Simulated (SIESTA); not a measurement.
# A short convergence ladder for BAs (F-43m, 2 atoms in the cell)

```yaml
crystal:
  lattice:
    - [0.00000, 2.38283, 2.38283]
    - [2.38283, 0.00000, 2.38283]
    - [2.38283, 2.38283, 0.00000]
  atoms:
    - { symbol: B, position: [0.00000, 0.00000, 0.00000] }
    - { symbol: As, position: [0.25000, 0.25000, 0.25000] }
```

Base method: GGA PBE, numerical atomic orbitals DZP, PseudoDojo PBE standard norm-conserving potentials (rewritten from UPF to PSML) in SIESTA.

Base settings: XC.functional = GGA; XC.authors = PBE; potentials = PseudoDojo PBE standard; PAO.BasisSize = DZP; PAO.EnergyShift = 0.005 Ry; MeshCutoff = 300 Ry; kgrid.MonkhorstPack = 4 4 4; OccupationFunction = FD; ElectronicTemperature = 232.09 K; MaxSCFIterations = 150.

Core times come from one kind of shared machine, to one figure; runs under 30 s give none.

**The size of the supercell around a displaced atom**

On BAs (F-43m, 4 atoms in the cell), and larger cells.

Steps: 2 x 1 x 1 supercell, one B atom moved by 0.02 angstrom along z; 2 x 2 x 1 supercell, one B atom moved by 0.02 angstrom along z; then 2 x 2 x 2 and 3 x 2 x 2. The k-mesh is thinned in proportion up to 16 atoms; the 24-atom cell keeps the 2 x 2 x 2 mesh of the 16-atom one, so its sampling is denser along the tripled axis.

Only quantities that move along the ladder and can be compared are tabulated.

```tsv
atoms	largest change of a force by the displacement (eV/Å)	core time / last (rough)
4	0.3708	0.1
8	0.3926	0.4
16	0.3695	0.5
24	0.3635	1
```

Smallest size that holds the largest change of a force by the displacement within 0.005 eV/Å: not settled: the last two steps still differ by 0.0060 eV/Å, over half the tolerance, so the ladder does not show it. That last difference mixes the cell size with the denser k-sampling.

On the base run: the starting cell has typed, rounded lattice constants, without a prior relaxation at this level. Its lattice was rescaled by up to half a per cent. Values carry the incompleteness of an atom-centred basis. In the base run, with a pressure of about 8 GPa the cell is away from its equilibrium volume at this level.
